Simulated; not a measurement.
Step 5 of the relaxation of B on the Si site + 1 H in 4H silicon carbide, charge 0: positions (Å) and forces (eV/Å). Level of theory: PBE, PAW (plane waves to 420 eV). Γ-point k-points, no spin polarisation. The relaxation began from host sites, with small random moves. Other starts of this defect can end lower.

```
257
Lattice="12.3764 0.0000 0.0000 0.0000 10.7182 0.0000 0.0000 0.0000 20.2586" Properties=species:S:1:pos:R:3:forces:R:3 pbc="T T T"
B      0.0609     0.1744     4.9843    1.2787   -0.7457   -0.2384
Si     0.0013    -0.0031    10.1238    0.0078    0.0017    0.0052
Si     0.0022     1.7652     2.5489    0.0385    0.0358   -0.0483
Si     0.0020     3.5666     7.5925    0.0060   -0.0099   -0.0264
Si     1.5453     0.8748     7.5570    0.0371    0.0510   -0.0011
Si     1.5421     2.6546     5.0608    0.0126    0.0937   -0.0057
Si     1.5456     2.6709    10.1177    0.0068   -0.0061   -0.0077
Si     1.5464     4.4592     2.5328    0.0086    0.0055    0.0031
C      0.0039     0.0003     1.8833    0.0117   -0.0109   -0.0065
C     -0.0001    -0.0138     6.8486   -0.0470   -0.1040    0.0146
C      0.0057     1.7028     4.4651   -0.1921    0.1885   -0.0278
C      0.0010     3.5683     9.4967    0.0015    0.0002    0.0057
C      1.5400     0.8814     9.4777   -0.0129   -0.0045   -0.0248
C      1.5458     2.6723     1.9058   -0.0291   -0.0059   -0.0074
C      1.5477     2.6731     6.9569   -0.0317   -0.0535    0.0313
C      1.5408     4.4523     4.4364    0.0122   -0.0213    0.0127
Si     0.0013    -0.0017    15.1918    0.0067    0.0089    0.0021
Si     0.0029    -0.0037    20.2523    0.0017    0.0097    0.0057
Si     0.0014     1.7828    12.6577   -0.0053   -0.0108    0.0027
Si     0.0014     3.5702    17.7264    0.0027    0.0004    0.0070
Si     1.5491     0.8912    17.7254    0.0080    0.0048    0.0007
Si     1.5482     2.6783    15.1922    0.0062   -0.0041    0.0004
Si     1.5466     2.6734    20.2632    0.0052    0.0000   -0.0032
Si     1.5482     4.4606    12.6572   -0.0009    0.0009    0.0053
C      0.0015    -0.0037    12.0231   -0.0043   -0.0005    0.0005
C      0.0014    -0.0018    17.0917    0.0044   -0.0070   -0.0029
C      0.0014     1.7852    14.5642   -0.0029    0.0025   -0.0043
C      0.0016     3.5681    19.6326    0.0006   -0.0031    0.0075
C      1.5502     0.8889    19.6297   -0.0167    0.0030    0.0063
C      1.5476     2.6729    12.0203    0.0094    0.0011   -0.0039
C      1.5484     2.6781    17.0919   -0.0040   -0.0051   -0.0040
C      1.5482     4.4646    14.5640    0.0006   -0.0085   -0.0036
Si     0.0017     5.3528     5.0636    0.0157    0.0022   -0.0010
Si     0.0018     5.3544    10.1262   -0.0014   -0.0065   -0.0007
Si     0.0039     7.1406     2.5341    0.0096    0.0071    0.0161
Si     0.0050     8.9257     7.5958    0.0787   -0.0298   -0.0503
Si     1.5470     6.2511     7.5936    0.0262   -0.0144   -0.0107
Si     1.5260     8.0789     5.0595    0.0058    0.1749    0.0055
Si     1.5496     8.0349    10.1248    0.0150   -0.0083   -0.0038
Si     1.5290     9.8365     2.5589    0.1119    0.0575    0.0625
C      0.0017     5.3555     1.8985   -0.0048   -0.0095    0.0142
C      0.0014     5.3552     6.9625   -0.0052    0.0032    0.0027
C     -0.0009     7.1429     4.4411   -0.0253   -0.0575   -0.0504
C      0.0009     8.9320     9.4949   -0.0216    0.0204    0.0060
C      1.5479     6.2482     9.4998   -0.0072    0.0044   -0.0023
C      1.5450     8.0455     1.9081   -0.0102   -0.0312   -0.0188
C      1.5498     8.0384     6.9635   -0.0701   -0.0137   -0.0002
C      1.4518     9.9084     4.4669   -0.0021    0.2282   -0.0386
Si     0.0014     5.3574    15.1919   -0.0006    0.0000    0.0037
Si     0.0016     5.3556    20.2591    0.0102   -0.0021   -0.0052
Si     0.0014     7.1413    12.6590   -0.0039    0.0004    0.0054
Si     0.0016     8.9289    17.7256    0.0008    0.0004   -0.0084
Si     1.5481     6.2508    17.7273    0.0055    0.0059    0.0022
Si     1.5481     8.0376    15.1921    0.0072   -0.0049    0.0006
Si     1.5476     8.0385    20.2642    0.0017    0.0057    0.0115
Si     1.5484     9.8222    12.6578   -0.0020    0.0016    0.0052
C      0.0009     5.3543    12.0253    0.0062    0.0031   -0.0029
C      0.0012     5.3574    17.0925    0.0015   -0.0057    0.0016
C      0.0011     7.1444    14.5647   -0.0031    0.0013    0.0032
C      0.0015     8.9274    19.6299    0.0005   -0.0017    0.0054
C      1.5484     6.2504    19.6337   -0.0112    0.0004    0.0064
C      1.5470     8.0354    12.0245    0.0026    0.0007   -0.0095
C      1.5488     8.0366    17.0915   -0.0050    0.0067    0.0024
C      1.5488     9.8244    14.5641   -0.0099   -0.0052   -0.0028
Si     3.0666     0.0038     5.0591   -0.0839   -0.0366   -0.0675
Si     3.0920    -0.0044    10.1181    0.0002   -0.0048    0.0109
Si     3.0956     1.7829     2.5357    0.0133   -0.0047   -0.0115
Si     3.0933     3.5673     7.5935    0.0045   -0.0008   -0.0143
Si     4.6426     0.8915     7.5926    0.0034    0.0055    0.0134
Si     4.6414     2.6809     5.0640   -0.0210    0.0178   -0.0134
Si     4.6419     2.6748    10.1266   -0.0014    0.0079    0.0015
Si     4.6410     4.4649     2.5327   -0.0029    0.0022    0.0085
C      3.0903    -0.0041     1.9081    0.0069    0.0002   -0.0712
C      3.1020    -0.0028     6.9593   -0.0281   -0.0390   -0.0291
C      3.0995     1.7912     4.4368    0.0175   -0.0176    0.0359
C      3.0941     3.5665     9.4990   -0.0040   -0.0033   -0.0036
C      4.6418     0.8887     9.4993    0.0053   -0.0026   -0.0136
C      4.6429     2.6773     1.9012    0.0040   -0.0022   -0.0127
C      4.6427     2.6786     6.9627    0.0082   -0.0051   -0.0015
C      4.6385     4.4721     4.4382    0.0160    0.0085   -0.0029
Si     3.0951    -0.0014    15.1925    0.0123    0.0056    0.0023
Si     3.0930    -0.0049    20.2651    0.0173    0.0038    0.0308
Si     3.0950     1.7831    12.6582   -0.0050   -0.0048   -0.0017
Si     3.0946     3.5706    17.7280    0.0019   -0.0074    0.0039
Si     4.6422     0.8904    17.7291    0.0081   -0.0003   -0.0012
Si     4.6422     2.6779    15.1934   -0.0057    0.0001    0.0092
Si     4.6418     2.6750    20.2607    0.0091   -0.0053    0.0064
Si     4.6419     4.4631    12.6605    0.0030   -0.0077    0.0046
C      3.0936    -0.0024    12.0211   -0.0019    0.0033   -0.0102
C      3.0962    -0.0020    17.0922   -0.0090   -0.0015   -0.0032
C      3.0953     1.7851    14.5647   -0.0056    0.0062   -0.0026
C      3.0941     3.5677    19.6347   -0.0034    0.0066   -0.0004
C      4.6425     0.8871    19.6358    0.0035    0.0039   -0.0065
C      4.6422     2.6767    12.0263    0.0034   -0.0068   -0.0021
C      4.6419     2.6773    17.0941    0.0044   -0.0019   -0.0047
C      4.6420     4.4647    14.5666    0.0071    0.0091   -0.0035
Si     3.0844     5.3607     5.0624   -0.0205    0.0303   -0.0146
Si     3.0942     5.3536    10.1263    0.0083    0.0005    0.0009
Si     3.0898     7.1486     2.5335    0.0034    0.0022    0.0215
Si     3.0953     8.9295     7.5926    0.0255    0.0222    0.0096
Si     4.6402     6.2490     7.5947    0.0062    0.0028   -0.0015
Si     4.6355     8.0409     5.0632   -0.0162    0.0073   -0.0120
Si     4.6418     8.0337    10.1267    0.0003    0.0018    0.0007
Si     4.6386     9.8220     2.5354   -0.0097    0.0070   -0.0080
C      3.0928     5.3583     1.9020   -0.0013   -0.0040   -0.0080
C      3.0923     5.3560     6.9609   -0.0079   -0.0037    0.0182
C      3.0764     7.1627     4.4393    0.0101    0.0027   -0.0129
C      3.0956     8.9266     9.4985    0.0045   -0.0117   -0.0032
C      4.6415     6.2468     9.5007    0.0049   -0.0106   -0.0051
C      4.6407     8.0356     1.8999    0.0141   -0.0034   -0.0130
C      4.6412     8.0359     6.9623    0.0099   -0.0132    0.0029
C      4.6305     9.8263     4.4387    0.0724   -0.0084    0.0065
Si     3.0950     5.3574    15.1932   -0.0016    0.0033   -0.0043
Si     3.0940     5.3556    20.2607    0.0104    0.0038    0.0009
Si     3.0949     7.1419    12.6592   -0.0041    0.0006   -0.0006
Si     3.0950     8.9303    17.7276   -0.0018   -0.0036    0.0028
Si     4.6422     6.2501    17.7264   -0.0012   -0.0002    0.0050
Si     4.6421     8.0381    15.1929   -0.0068   -0.0027   -0.0016
Si     4.6416     8.0344    20.2594    0.0038    0.0062    0.0108
Si     4.6415     9.8230    12.6579   -0.0006   -0.0082    0.0013
C      3.0948     5.3550    12.0257   -0.0018    0.0004   -0.0001
C      3.0947     5.3569    17.0933    0.0022    0.0065   -0.0069
C      3.0950     7.1445    14.5648    0.0014    0.0009    0.0079
C      3.0948     8.9281    19.6340   -0.0014   -0.0074   -0.0135
C      4.6421     6.2477    19.6321   -0.0029   -0.0107   -0.0022
C      4.6416     8.0352    12.0260    0.0076    0.0038    0.0049
C      4.6422     8.0373    17.0929    0.0025   -0.0053   -0.0032
C      4.6425     9.8250    14.5646   -0.0097   -0.0038   -0.0018
Si     6.1906    -0.0017     5.0629   -0.0184    0.0034   -0.0062
Si     6.1887    -0.0040    10.1267    0.0040   -0.0102    0.0006
Si     6.1901     1.7830     2.5341   -0.0087    0.0021   -0.0040
Si     6.1887     3.5707     7.5959    0.0059    0.0054   -0.0044
Si     7.7350     0.8915     7.5951   -0.0165    0.0132    0.0157
Si     7.7386     2.6773     5.0646   -0.0292    0.0166    0.0106
Si     7.7370     2.6750    10.1272   -0.0037    0.0004   -0.0098
Si     7.7374     4.4633     2.5326   -0.0034   -0.0016   -0.0055
C      6.1923    -0.0057     1.9040    0.0092    0.0077    0.0018
C      6.1899    -0.0031     6.9617    0.0187   -0.0061    0.0058
C      6.1896     1.7867     4.4390    0.0237    0.0087   -0.0034
C      6.1895     3.5680     9.5008    0.0013   -0.0075    0.0090
C      7.7373     0.8877     9.5000   -0.0036    0.0062   -0.0086
C      7.7389     2.6746     1.9021    0.0114    0.0025   -0.0011
C      7.7362     2.6773     6.9631    0.0055    0.0012   -0.0057
C      7.7380     4.4673     4.4378    0.0012   -0.0009    0.0024
Si     6.1893    -0.0011    15.1934    0.0137    0.0068   -0.0002
Si     6.1906    -0.0054    20.2627   -0.0054   -0.0017    0.0008
Si     6.1892     1.7834    12.6602   -0.0003    0.0079    0.0055
Si     6.1895     3.5699    17.7277    0.0029   -0.0055   -0.0066
Si     7.7382     0.8893    17.7300    0.0039    0.0086   -0.0036
Si     7.7367     2.6775    15.1941    0.0064    0.0027   -0.0031
Si     7.7383     2.6748    20.2615    0.0023   -0.0069   -0.0065
Si     7.7366     4.4623    12.6608   -0.0084    0.0031   -0.0034
C      6.1897    -0.0030    12.0260   -0.0072   -0.0009   -0.0049
C      6.1905    -0.0021    17.0942   -0.0080    0.0053   -0.0008
C      6.1896     1.7861    14.5664   -0.0024   -0.0112   -0.0026
C      6.1903     3.5665    19.6330    0.0011    0.0084    0.0032
C      7.7409     0.8856    19.6389    0.0018    0.0051    0.0094
C      7.7366     2.6759    12.0260   -0.0013   -0.0001    0.0078
C      7.7372     2.6768    17.0944   -0.0010   -0.0097    0.0095
C      7.7362     4.4647    14.5664    0.0114    0.0008    0.0044
Si     6.1880     5.3605     5.0638   -0.0049    0.0025   -0.0093
Si     6.1894     5.3544    10.1278   -0.0116    0.0030   -0.0020
Si     6.1885     7.1436     2.5322   -0.0112   -0.0021   -0.0077
Si     6.1881     8.9284     7.5953   -0.0034    0.0035    0.0031
Si     7.7365     6.2481     7.5953    0.0034   -0.0106    0.0047
Si     7.7361     8.0376     5.0644   -0.0121   -0.0050   -0.0047
Si     7.7363     8.0335    10.1272   -0.0126   -0.0044    0.0026
Si     7.7432     9.8206     2.5368   -0.0009   -0.0022   -0.0075
C      6.1897     5.3563     1.8993    0.0096   -0.0034    0.0008
C      6.1891     5.3576     6.9624   -0.0003   -0.0097    0.0081
C      6.1867     7.1479     4.4374    0.0079   -0.0006    0.0087
C      6.1892     8.9264     9.5008    0.0051    0.0030   -0.0026
C      7.7371     6.2464     9.5010    0.0003    0.0020   -0.0071
C      7.7377     8.0352     1.8992    0.0083   -0.0008    0.0117
C      7.7364     8.0349     6.9624    0.0148    0.0015    0.0056
C      7.7561     9.8236     4.4405    0.0348    0.0156    0.0085
Si     6.1896     5.3577    15.1937   -0.0110   -0.0033   -0.0036
Si     6.1893     5.3545    20.2585    0.0001   -0.0017    0.0029
Si     6.1892     7.1428    12.6610    0.0001   -0.0005   -0.0100
Si     6.1897     8.9295    17.7270   -0.0044   -0.0004    0.0105
Si     7.7370     6.2498    17.7267   -0.0060    0.0003   -0.0069
Si     7.7366     8.0380    15.1931    0.0023   -0.0049   -0.0028
Si     7.7370     8.0343    20.2591   -0.0071   -0.0041   -0.0070
Si     7.7372     9.8229    12.6580    0.0080   -0.0095    0.0023
C      6.1890     5.3560    12.0273    0.0113   -0.0027    0.0023
C      6.1897     5.3566    17.0930   -0.0018    0.0063    0.0018
C      6.1890     7.1449    14.5663    0.0097    0.0008    0.0063
C      6.1899     8.9268    19.6331   -0.0009   -0.0030   -0.0082
C      7.7370     6.2469    19.6319    0.0076    0.0072    0.0064
C      7.7371     8.0352    12.0261   -0.0085    0.0026    0.0053
C      7.7370     8.0370    17.0934    0.0006   -0.0067   -0.0059
C      7.7372     9.8246    14.5645   -0.0058    0.0026    0.0020
Si     9.3129     0.0042     5.0772   -0.0777    0.0336   -0.0609
Si     9.2868    -0.0044    10.1196    0.0150    0.0013   -0.0006
Si     9.2873     1.7822     2.5380   -0.0143    0.0097    0.0074
Si     9.2858     3.5663     7.5938    0.0067   -0.0091   -0.0112
Si    10.8387     0.8778     7.5620    0.0175    0.1188    0.0626
Si    10.8455     2.6522     5.0613   -0.0301    0.0950    0.0175
Si    10.8328     2.6709    10.1186    0.0020   -0.0016   -0.0028
Si    10.8333     4.4590     2.5329    0.0092    0.0079   -0.0040
C      9.2988    -0.0088     1.9179    0.0089   -0.0128    0.0462
C      9.2817    -0.0026     6.9659    0.0078   -0.0739   -0.0176
C      9.2831     1.7847     4.4421    0.0689   -0.0410   -0.0240
C      9.2847     3.5661     9.4992    0.0027    0.0031   -0.0039
C     10.8393     0.8819     9.4797   -0.0144   -0.0018   -0.0050
C     10.8357     2.6717     1.9064   -0.0039   -0.0005    0.0112
C     10.8332     2.6736     6.9575   -0.0073   -0.0281    0.0418
C     10.8379     4.4505     4.4365   -0.0155   -0.0088    0.0155
Si     9.2839    -0.0016    15.1927   -0.0054    0.0055    0.0010
Si     9.2909    -0.0072    20.2671    0.0083    0.0058   -0.0100
Si     9.2839     1.7826    12.6581    0.0029    0.0037    0.0003
Si     9.2847     3.5701    17.7279   -0.0029   -0.0048    0.0019
Si    10.8305     0.8909    17.7254   -0.0058    0.0060    0.0101
Si    10.8309     2.6780    15.1924   -0.0043   -0.0107   -0.0032
Si    10.8338     2.6728    20.2632   -0.0029    0.0120   -0.0088
Si    10.8307     4.4609    12.6580   -0.0004   -0.0132   -0.0053
C      9.2857    -0.0027    12.0211   -0.0068   -0.0036    0.0022
C      9.2838    -0.0026    17.0928    0.0036   -0.0017   -0.0079
C      9.2836     1.7850    14.5644    0.0058    0.0032    0.0074
C      9.2862     3.5669    19.6347   -0.0032    0.0046    0.0010
C     10.8312     0.8888    19.6306    0.0024   -0.0096   -0.0036
C     10.8308     2.6728    12.0207   -0.0001    0.0087    0.0013
C     10.8308     2.6777    17.0921    0.0017   -0.0035   -0.0063
C     10.8308     4.4639    14.5644   -0.0035    0.0068   -0.0031
Si     9.2901     5.3507     5.0631    0.0197   -0.0118   -0.0042
Si     9.2840     5.3536    10.1273    0.0004   -0.0086   -0.0028
Si     9.2863     7.1443     2.5294   -0.0098   -0.0068   -0.0075
Si     9.2824     8.9270     7.5953   -0.0137   -0.0030    0.0177
Si    10.8313     6.2465     7.5961    0.0052   -0.0286    0.0012
Si    10.8334     8.0275     5.0626   -0.0005   -0.0814   -0.0397
Si    10.8293     8.0346    10.1258    0.0001   -0.0032   -0.0047
Si    10.8678     9.8278     2.5483    0.0423   -0.0161   -0.0321
C      9.2859     5.3556     1.9007    0.0040    0.0077   -0.0058
C      9.2851     5.3546     6.9616   -0.0079    0.0038    0.0038
C      9.2869     7.1487     4.4349   -0.0009    0.0333    0.0040
C      9.2831     8.9257     9.4995    0.0000   -0.0057   -0.0175
C     10.8309     6.2480     9.5009   -0.0022   -0.0004   -0.0086
C     10.8353     8.0399     1.9070    0.0008    0.0120    0.0329
C     10.8309     8.0337     6.9607   -0.0130   -0.0055    0.0481
C     10.9280     9.8682     4.4823    0.0299   -0.1819    0.2786
Si     9.2840     5.3575    15.1927   -0.0035   -0.0056   -0.0003
Si     9.2848     5.3549    20.2590   -0.0038   -0.0083    0.0068
Si     9.2837     7.1418    12.6595    0.0008   -0.0007    0.0040
Si     9.2844     8.9294    17.7274    0.0005    0.0084    0.0042
Si    10.8308     6.2503    17.7269   -0.0007    0.0080   -0.0018
Si    10.8303     8.0373    15.1925    0.0080   -0.0016   -0.0040
Si    10.8329     8.0369    20.2624   -0.0044    0.0066   -0.0182
Si    10.8307     9.8221    12.6581    0.0093    0.0017    0.0068
C      9.2839     5.3548    12.0263   -0.0056    0.0011    0.0022
C      9.2839     5.3568    17.0927    0.0058   -0.0007    0.0049
C      9.2838     7.1447    14.5653   -0.0053   -0.0041   -0.0024
C      9.2849     8.9272    19.6346    0.0083   -0.0083   -0.0001
C     10.8310     6.2492    19.6337    0.0009    0.0099    0.0051
C     10.8312     8.0351    12.0246    0.0054    0.0025   -0.0024
C     10.8304     8.0366    17.0918    0.0053   -0.0012    0.0049
C     10.8308     9.8242    14.5647   -0.0032   -0.0046   -0.0116
H     -0.3958    -0.8964     5.5819   -1.3772    0.4901    0.1993
```

The cell's energy here lies 1.69 eV above the relaxed end, reached after 16 steps.
